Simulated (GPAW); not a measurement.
Worked example: self-consistent single point of AgGaS2 (P1, 8 atoms in the cell) in GPAW.

Computed with PBE, GPAW PAW datasets PBE (gpaw-data 1.0.1) (plane waves; GPAW 25.7.0).

The change in words: atoms moved at random. Reference geometry:
```
CELL_PARAMETERS angstrom
     -2.94365     2.94365     5.26382
      2.94365    -2.94365     5.26382
      2.94365     2.94365    -5.26382
ATOMIC_POSITIONS crystal
  Ga 0.50000 0.50000 0.00000
  Ga 0.25000 0.75000 0.50000
  Ag 0.00000 0.00000 0.00000
  Ag 0.75000 0.25000 0.50000
  S  0.87500 0.83500 0.46000
  S  0.16500 0.62500 0.04000
  S  0.37500 0.41500 0.54000
  S  0.58500 0.12500 0.96000
```

Reference input (self-consistent single point, DFT PBE, plane waves, GPAW PAW datasets PBE (gpaw-data 1.0.1)): mode = pw; ecut = 600 eV; xc = PBE; kpts = 4 4 4; mesh shift (steps) = 0 0 0; occupations.name = fermi-dirac; occupations.width = 0.02 eV; nbands = -6; convergence.forces = 0.001 eV/Å; convergence.bands = -4; symmetry.symmorphic = false; symmetry.tolerance = 0.0005. This run's input differs from it in these lines:

```diff
@@ -8,10 +8,10 @@
                     [2.943648, 2.943648, -5.263815]],
-              scaled_positions=[[0.500000, 0.500000, 0.000000],
-                                [0.250000, 0.750000, 0.500000],
-                                [0.000000, 0.000000, 0.000000],
-                                [0.750000, 0.250000, 0.500000],
-                                [0.875000, 0.835000, 0.460000],
-                                [0.165000, 0.625000, 0.040000],
-                                [0.375000, 0.415000, 0.540000],
-                                [0.585000, 0.125000, 0.960000]],
+              scaled_positions=[[0.502723, 0.508038, 0.005598],
+                                [0.244134, 0.747519, 0.490294],
+                                [0.004227, 0.006546, 0.003120],
+                                [0.748009, 0.245521, 0.496991],
+                                [0.863772, 0.835796, 0.455281],
+                                [0.165195, 0.618639, 0.047898],
+                                [0.374572, 0.413561, 0.539147],
+                                [0.597369, 0.124380, 0.961672]],
               pbc=True)
```

Log, with long lists cut:

```
     iter     time        total  log10-change:
                         energy   eigst   dens  force
iter:   1 --:--:--   -32.923148   -0.01
iter:   2 --:--:--   -32.748355   -1.11  -1.18
iter:   3 --:--:--   -31.855396   -1.20  -1.21
iter:   4 --:--:--   -31.889353   -1.89  -1.51
iter:   5 --:--:--   -32.374256   -1.24  -1.60
iter:   6 --:--:--   -31.882960   -1.86  -1.84
iter:   7 --:--:--   -31.842024   -2.19  -2.32
iter:   8 --:--:--   -31.840396   -3.21  -2.46
iter:   9 --:--:--   -31.839912c  -4.42  -2.85
iter:  10 --:--:--   -31.839938c  -4.09  -2.95
iter:  11 --:--:--   -31.839709c  -4.75  -3.31
iter:  12 --:--:--   -31.839728c  -5.49  -3.41
iter:  13 --:--:--   -31.839713c  -5.26  -3.45
   [... 2 lines left out ...]
iter:  16 --:--:--   -31.839722c  -6.88  -3.78
iter:  17 --:--:--   -31.839715c  -6.15  -3.82
iter:  18 --:--:--   -31.839715c  -6.81  -3.96
iter:  19 --:--:--   -31.839714c  -6.45  -4.00
iter:  20 --:--:--   -31.839713c  -7.78c -4.21c
iter:  21 --:--:--   -31.839712c  -7.32  -4.28c
iter:  22 --:--:--   -31.839712c  -8.29c -4.39c -2.29
iter:  23 --:--:--   -31.839713c  -7.73c -4.43c -3.03c
Converged after 23 iterations.

Dipole moment: (-2.998190, 0.826483, -0.532596) |e|*Ang

Energy contributions relative to reference atoms: (reference = -438395.475356)

Kinetic:        +45.910311
Potential:      -45.346486
External:        +0.000000
XC:             -33.025393
Entropy (-ST):   -0.000000
Local:           +0.621855
SIC:             +0.000000
--------------------------
Free energy:    -31.839713
Extrapolated:   -31.839713

Showing only first 2 kpts
 Kpt  Band  Eigenvalues  Occupancy
  0    30      3.44321    2.00000
  0    31      3.71506    2.00000
  0    32      4.57461    0.00000
  0    33      6.62613    0.00000

  1    30      3.25124    2.00000
  1    31      3.35562    2.00000
  1    32      5.88453    0.00000
  1    33      6.91054    0.00000

Fermi level: 4.18972

Gap: 0.860 eV
Transition (v -> c):
   [... lines left out ...]
  2 Ag   -0.12373    0.11100   -0.06436
  3 Ag    0.02774   -0.12926    0.07094
  4 S     0.28509    0.70169    0.50264
  5 S    -0.61512   -0.87013    0.71706
  6 S     0.00444   -0.03952    0.03933
  7 S     0.16228   -0.36252   -0.30379

Stress tensor:
     0.005568    -0.006650     0.003380
    -0.006650     0.005951     0.000940
     0.003380     0.000940     0.001754
Stress (GPa, Voigt): [ 0.8921  0.9534  0.2811  0.1506  0.5416 -1.0654]
```

The run converged in 23 iterations. GPAW prints stress with tension positive. Against the reference run the free energy rises by 15.3 meV/atom, the pressure goes from -0.94 to -0.71 GPa, the largest force goes from 0.213 to 1.284 eV/Å and the gap on the mesh goes from 0.887 to 0.860 eV.

The starting cell has typed, rounded lattice constants, without a prior relaxation at this level. Its lattice was rescaled by a random factor within 2.5 % of one. For this run, on top of that: atoms moved at random. Forces in this geometry exceed 1 eV/Å.

Cost on one core of a shared machine: roughly 3 min.
